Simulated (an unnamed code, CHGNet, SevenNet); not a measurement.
**How the equilibrium lattice constant a of Ta2Si (I4/mcm, No. 140, 6 atoms in the cell; start mp-2783) moves with the method**

No measured value is used here.

```tsv
level (code)	value (Å)
CHGNet-r²SCAN	6.139
SevenNet-0	6.162
SevenNet-l3i5	6.188
LDA (unnamed code)	6.092
PBE (unnamed code)	6.192
PBEsol (unnamed code)	6.137
PBE-D3(BJ) (unnamed code)	6.135
PBE-D4 (unnamed code)	6.160
```

Density-functional levels without +SOC have no spin–orbit coupling. CHGNet-r²SCAN, SevenNet-0, SevenNet-l3i5, LDA, PBE, PBEsol, PBE-D3(BJ), PBE-D4: the relaxation could not lower the start's symmetry, so the cell can be a saddle point above a distorted one. The unnamed code's density-functional and Hartree–Fock values are scalar-relativistic unless marked +SOC, with PAW data made under PBE.

Machine-learned potentials (CHGNet-r²SCAN, SevenNet-0, SevenNet-l3i5) are trained on DFT data: a solid inside that data is no test of them.

A start named mp-… is a Materials Project structure, which need not be a measured phase.

The unnamed code is a first-principles code.
